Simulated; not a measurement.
BeSe, response to strain

The parent structure is BeSe in the zinc blende structure (space group F-43m, No. 216; a = 5.178 Å). Axes: x, y, z lie along the cube axes.

Strains are applied to the cell and any free atomic positions relax; under biaxial strain the out-of-plane vector relaxes too.

Method: PBE (PAW; 420 eV plane waves; no spin-orbit coupling).

Notes on the quantities. energy relative to the base: free energy F.

```csv
"biaxial strain, plane normal [001], relaxed out of plane (%)",energy relative to the base (meV/atom)
0,0.0
0.5,0.4
1,1.5
1.5,3.2
2,?
2.5,8.8
3,12.6
```

**Question.** Fit ΔE = Aε² + Bε³ (ε in %) to the rows shown and predict the withheld row.

**Answer.** Least squares on the printed values gives A = 1.47 and B = -0.023 meV/atom (largest residual 0.1 meV/atom); this predicts 5.7 meV/atom, and the run gives 5.7 meV/atom, in agreement.

No phonon test of stability was made.
